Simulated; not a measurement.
Consider the following.

```
CELL_PARAMETERS angstrom
      4.01340     0.00000     0.00000
      0.00000     4.01340     0.00000
      2.00670     2.00670     2.83790
ATOMIC_POSITIONS crystal
  Al 0.00000 0.00000 0.00000
  As 0.25000 0.75000 0.50000
```

Space group of this cell: F-43m, zinc blende. The cell is taken as given.

Level of theory: PBEsol (plane waves, PAW).

The current runs along the normal of the first two printed vectors; no spin-orbit coupling. Scaled by the factor s: both lengths across the current (ions clamped). Meshes 10×10×10 and 8×8 across the current in all rows.

```
s     mean pressure (GPa)  slowest mid-gap decay constant κ (1/Å)
----  -------------------  --------------------------------------
0.98                  3.1                                       ?
1.00                  0.0                                   0.112
1.02                 -2.7                                   0.096
```

Question: Take the slope of the slowest mid-gap decay constant κ against ln s from the two given rows, extrapolate to s = 0.98, and say what the run there gives.

Answer: Slope = (0.096 − 0.112) / ln 1.02 = -0.808 1/Å. The line gives 0.112 + (-0.808) × ln 0.98 = 0.128 1/Å. The run gives 0.125 1/Å, 0.003 1/Å under the line, 20 % of the predicted step.
